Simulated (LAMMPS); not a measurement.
Consider a free film of Si (diamond structure), 30 Å thick, normal along [111] of the conventional cell, 1152 atoms, heated at 2.5e+12 K/s in molecular dynamics.

Computed with classical MD, pair style tersoff, file SiC_1994.tersoff; code LAMMPS.

```
T (K)  share of atoms, solid-like share  share of atoms, share moved over 2 Å
-----  --------------------------------  ------------------------------------
506.1                             0.999                                 0.000
556.7                             0.999                                 0.000
657.9                             0.997                                 0.000
708.5                             0.997                                 0.000
759.1                             0.996                                 0.000
860.4                             0.992                                 0.000
911.0                             0.992                                 0.000
961.6                             0.988                                 0.000
1012                              0.991                                 0.000
1113                              0.984                                 0.000
1164                              0.977                                 0.000
1215                              0.979                                 0.000
1316                              0.964                                 0.000
1366                              0.972                                 0.000
1417                              0.962                                 0.000
1518                              0.956                                 0.000
1569                              0.957                                 0.000
1620                              0.948                                 0.000
1721                              0.931                                 0.000
1771                              0.934                                 0.000
1822                              0.917                                 0.000
1873                              0.918                                 0.000
1974                              0.912                                 0.000
2024                              0.895                                 0.000
2075                              0.877                                 0.000
2176                              0.867                                 0.001
2227                              0.840                                 0.000
2277                              0.841                                 0.000
2379                              0.816                                 0.002
2429                              0.792                                 0.001
2480                              0.791                                 0.005
2581                              0.750                                 0.000
2632                              0.728                                 0.010
2682                              0.701                                 0.009
2733                              0.697                                 0.010
2834                              0.589                                 0.061
2885                              0.532                                 0.120
2935                              0.353                                 0.302
3037                              0.004                                 0.943
3087                              0.002                                 0.948
```

The data show:
- melting temperature on heating: about 2960 K (steps of 51 K); heating this fast superheats the crystal, so this is an upper bound on the potential's equilibrium melting point, and real silicon melts far lower
- first temperature step at which 5 % of the atoms have moved over 2 Å: 2834 K
